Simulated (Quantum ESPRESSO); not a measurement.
**Input and output of a self-consistent single point for AgF (Fm-3m, 2 atoms in the cell) (Quantum ESPRESSO)**

Computed with PBEsol, PseudoDojo standard norm-conserving (PBESOL) pseudopotentials (plane waves; Quantum ESPRESSO 7.5).

The input file:

```fortran
&CONTROL
 calculation = 'scf'
 prefix = 'AgF'
 outdir = './tmp'
 pseudo_dir = './'
 tprnfor = .true.
 tstress = .true.
/
&SYSTEM
 ibrav = 2
 A = 4.92000000
 nat = 2
 ntyp = 2
 ecutwfc = 85
 occupations = 'smearing'
 smearing = 'marzari-vanderbilt'
 degauss = 0.0073499
/
&ELECTRONS
 conv_thr = 1.0d-10
/
ATOMIC_SPECIES
Ag   107.8682  Ag.upf
F     18.9984  F.upf
ATOMIC_POSITIONS {crystal}
Ag    0.00000000    0.00000000    0.00000000
F     0.50000000    0.50000000    0.50000000
K_POINTS {automatic}
12 12 12  0 0 0
```

The program printed (abridged):

```
     G-vector sticks info
     --------------------
     sticks:   dense  smooth     PW     G-vecs:    dense   smooth      PW
     Sum        1027    1027    301                21331    21331    3479

     bravais-lattice index     =            2
     lattice parameter (alat)  =       9.2975  a.u.
     unit-cell volume          =     200.9240 (a.u.)^3
     number of atoms/cell      =            2
     number of atomic types    =            2
     number of electrons       =        26.00
     number of Kohn-Sham states=           17
     kinetic-energy cutoff     =      85.0000  Ry
     charge density cutoff     =     340.0000  Ry
     scf convergence threshold =      1.0E-10
     mixing beta               =       0.7000
     number of iterations used =            8  plain     mixing
     Exchange-correlation= PBESOL
                           (   1   4  10   8   0   0   0)

     crystal axes: (cart. coord. in units of alat)
               a(1) = (  -0.500000   0.000000   0.500000 )
               a(2) = (   0.000000   0.500000   0.500000 )
               a(3) = (  -0.500000   0.500000   0.000000 )

     reciprocal axes: (cart. coord. in units 2 pi/alat)
               b(1) = ( -1.000000 -1.000000  1.000000 )
               b(2) = (  1.000000  1.000000  1.000000 )
               b(3) = ( -1.000000  1.000000 -1.000000 )

     ./Ag.upf
     Pseudo is Norm-conserving + core correction, Zval = 19.0
     Using radial grid of 1538 points,  6 beta functions with:

     ./F.upf
     Pseudo is Norm-conserving + core correction, Zval =  7.0
     Using radial grid of  832 points,  5 beta functions with:

     atomic species   valence    mass     pseudopotential
     Ag               19.00   107.86820     Ag( 1.00)
     F                 7.00    18.99840     F ( 1.00)

     48 Sym. Ops., with inversion, found

   Cartesian axes

     site n.     atom                  positions (alat units)
         1        Ag     tau(   1) = (   0.0000000   0.0000000   0.0000000  )
         2        F      tau(   2) = (  -0.5000000   0.5000000   0.5000000  )

     number of k points=    72  Marzari-Vanderbilt smearing, width (Ry)=  0.0073
                       cart. coord. in units 2pi/alat
        k(    1) = (   0.0000000   0.0000000   0.0000000), wk =   0.0011574
        k(    2) = (  -0.0833333   0.0833333  -0.0833333), wk =   0.0092593
        k(    3) = (  -0.1666667   0.1666667  -0.1666667), wk =   0.0092593
   [... 69 lines left out ...]

     Dense  grid:    21331 G-vectors     FFT dimensions: (  40,  40,  40)

     Initial potential from superposition of free atoms

     starting charge      25.9996, renormalised to      26.0000

     Self-consistent Calculation

     iteration #  1     ecut=    85.00 Ry     beta= 0.70
     Davidson diagonalization with overlap
     ethr =  1.00E-02,  avg # of iterations =  3.7

     Threshold (ethr) on eigenvalues was too large:
     Diagonalizing with lowered threshold

     Davidson diagonalization with overlap
     ethr =  7.13E-04,  avg # of iterations =  1.0

     total energy              =    -358.76890350 Ry
     estimated scf accuracy    <       0.18406755 Ry

     iteration #  2     ecut=    85.00 Ry     beta= 0.70
     Davidson diagonalization with overlap
     ethr =  7.08E-04,  avg # of iterations =  2.1

     total energy              =    -358.78549606 Ry
     estimated scf accuracy    <       0.40726011 Ry

     iteration #  3     ecut=    85.00 Ry     beta= 0.70
     Davidson diagonalization with overlap
     ethr =  7.08E-04,  avg # of iterations =  2.0

     total energy              =    -358.86533028 Ry
     estimated scf accuracy    <       0.00166031 Ry

   [... 5 blocks of this kind left out ...]

     iteration #  9     ecut=    85.00 Ry     beta= 0.70
     Davidson diagonalization with overlap
     ethr =  2.38E-11,  avg # of iterations =  2.0

     total energy              =    -358.86573909 Ry
     estimated scf accuracy    <          1.7E-09 Ry

     iteration # 10     ecut=    85.00 Ry     beta= 0.70
     Davidson diagonalization with overlap
     ethr =  6.53E-12,  avg # of iterations =  2.0

     End of self-consistent calculation

          k = 0.0000 0.0000 0.0000 (  2685 PWs)   bands (ev):

   -79.8375 -43.3908 -43.3908 -43.3908 -12.9145   5.8196   5.8196   5.8196
     7.2951   7.2951   7.2951   7.6592   7.6592   8.5433  24.3286  27.1612
    27.1616

          k =-0.0833 0.0833-0.0833 (  2691 PWs)   bands (ev):

   -79.8374 -43.3919 -43.3909 -43.3909 -12.9027   5.5619   5.6865   5.6865
     7.3384   7.3384   7.3480   7.8062   7.8062   8.8692  23.7520  25.8689
    26.2318

   [... 70 blocks of this kind left out ...]

     the Fermi energy is     9.2071 ev

!    total energy              =    -358.86573909 Ry
     estimated scf accuracy    <          2.2E-11 Ry
     smearing contrib. (-TS)   =       0.00036368 Ry
     internal energy E=F+TS    =    -358.86610277 Ry

     The total energy is F=E-TS. E is the sum of the following terms:
     one-electron contribution =    -163.53887934 Ry
     hartree contribution      =      94.85040260 Ry
     xc contribution           =     -56.81667151 Ry
     ewald contribution        =    -233.36095452 Ry

     convergence has been achieved in  10 iterations

     Forces acting on atoms (cartesian axes, Ry/au):

     atom    1 type  1   force =    -0.00000000   -0.00000000    0.00000000
     atom    2 type  2   force =     0.00000000    0.00000000    0.00000000

     Total force =     0.000000     Total SCF correction =     0.000000

          total   stress  (Ry/bohr**3)                   (kbar)     P=      -15.60
  -0.00010602   0.00000000   0.00000000          -15.60        0.00        0.00
   0.00000000  -0.00010602  -0.00000000            0.00      -15.60       -0.00
   0.00000000  -0.00000000  -0.00010602            0.00       -0.00      -15.60

   JOB DONE.
```

The run converged in 10 iterations.

The starting cell comes from a database of published, mostly measured structures (it also holds non-ambient and calculated ones), without a prior relaxation at this level. The run gives no clean gap (levels at the Fermi energy touch, overlap or are partly filled at this smearing), which alone does not show that the compound is a metal.
